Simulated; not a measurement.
Starting structure for the (101) surface of orthorhombic SnSe in its 1x1 cell (cut with top plane 2 Sn, bottom plane 2 Sn), relaxed from an ideal cut (the real face may reconstruct), outermost plane spacing 0.20 Å in the ideal cut (one of several cuts of this face), with 2 Sn a cell over the bulk's ratio, from a spin-polarised start.

```xyz
26
Lattice="4.1710 0.0000 0.0000 0.0000 12.3099 0.0000 0.0000 0.0000 28.5000" Properties=species:S:1:pos:R:3 pbc="T T T"
Sn     3.1282     9.1318     8.0107
Sn     1.0427     6.2965     8.2067
Sn     1.0427     0.4355     8.9785
Se     1.0427     3.8401     9.4785
Se     1.0427    10.0653     9.6629
Se     3.1282     6.9222    10.6487
Se     3.1282     0.8375    10.8331
Sn     3.1282     4.2421    11.3331
Sn     3.1282    10.6910    12.1049
Sn     1.0427     7.8557    12.3009
Sn     1.0427     1.9947    13.0727
Se     1.0427     5.3993    13.5727
Se     1.0427    11.6245    13.7571
Se     3.1282     8.4814    14.7429
Se     3.1282     2.3967    14.9273
Sn     3.1282     5.8013    15.4273
Sn     3.1282    12.2502    16.1991
Sn     1.0427     9.4149    16.3951
Sn     1.0427     3.5539    17.1669
Se     1.0427     6.9585    17.6669
Se     1.0427     0.8738    17.8513
Se     3.1282    10.0406    18.8371
Se     3.1282     3.9559    19.0215
Sn     3.1282     7.3605    19.5215
Sn     3.1282     1.4995    20.2933
Sn     1.0427    10.9741    20.4893
```

All values below come from PBE with D3(BJ) dispersion (plane waves to 420 eV, PAW).

Model: 26-atom slab, Se12Sn14, 12.5 Å thick at the start, 6x2x1 mesh, Fermi-Dirac 0.025 eV, dipole correction, all atoms relaxed; start symmetry kept, larger cells not searched; spin-polarised from one start with parallel moments (other orders not tried), no spin-orbit, no U.

Task: Which atoms move most when this structure relaxes, how far, and what energy is gained?

Result: the energy falls by 0.31 eV; 2 Se–Sn bonds formed. The starting moments vanish and the run ends non-magnetic. Moves over a fifth of the largest (Å, atoms counted from 1):

```json
[
 {"atom": "Se6", "Δx": "0.00", "Δy": "0.02", "Δz": "-0.44"},
 {"atom": "Se21", "Δx": "0.00", "Δy": "-0.02", "Δz": "0.44"},
 {"atom": "Sn8", "Δx": "0.00", "Δy": "-0.27", "Δz": "-0.27"},
 {"atom": "Sn19", "Δx": "0.00", "Δy": "0.27", "Δz": "0.27"},
 {"atom": "Sn1", "Δx": "0.00", "Δy": "-0.02", "Δz": "0.31"},
 {"atom": "Sn26", "Δx": "0.00", "Δy": "0.02", "Δz": "-0.31"},
 {"atom": "Se4", "Δx": "0.00", "Δy": "-0.13", "Δz": "-0.25"},
 {"atom": "Se23", "Δx": "0.00", "Δy": "0.13", "Δz": "0.25"},
 {"atom": "Se5", "Δx": "0.00", "Δy": "0.03", "Δz": "0.27"},
 {"atom": "Se22", "Δx": "0.00", "Δy": "-0.03", "Δz": "-0.27"},
 {"atom": "Se13", "Δx": "0.00", "Δy": "0.04", "Δz": "0.24"},
 {"atom": "Se14", "Δx": "0.00", "Δy": "-0.04", "Δz": "-0.24"},
 {"atom": "Sn9", "Δx": "0.00", "Δy": "-0.04", "Δz": "0.22"},
 {"atom": "Sn18", "Δx": "0.00", "Δy": "0.04", "Δz": "-0.22"},
 {"atom": "Sn11", "Δx": "0.00", "Δy": "0.12", "Δz": "0.16"},
 {"atom": "Sn16", "Δx": "0.00", "Δy": "-0.12", "Δz": "-0.16"},
 {"atom": "Se12", "Δx": "0.00", "Δy": "-0.09", "Δz": "-0.13"},
 {"atom": "Se15", "Δx": "0.00", "Δy": "0.09", "Δz": "0.13"},
 {"atom": "Sn2", "Δx": "0.00", "Δy": "-0.09", "Δz": "-0.01"},
 {"atom": "Sn10", "Δx": "0.00", "Δy": "-0.03", "Δz": "-0.09"},
 {"atom": "Sn17", "Δx": "0.00", "Δy": "0.03", "Δz": "0.09"},
 {"atom": "Sn25", "Δx": "0.00", "Δy": "0.09", "Δz": "0.01"}
]
```

Path of the relaxation:

| step | E − E_final (eV) | largest force component (eV/Å) |
|---|---|---|
| 1 | 0.313 | 0.268 |
| 2 | 0.205 | 0.192 |
| 4 | 0.099 | 0.118 |
| 5 | 0.064 | 0.170 |
| 8 | 0.012 | 0.102 |
| 9 | 0.011 | 0.131 |
| 12 | 0.001 | 0.040 |
| 14 | 0.000 | 0.008 |
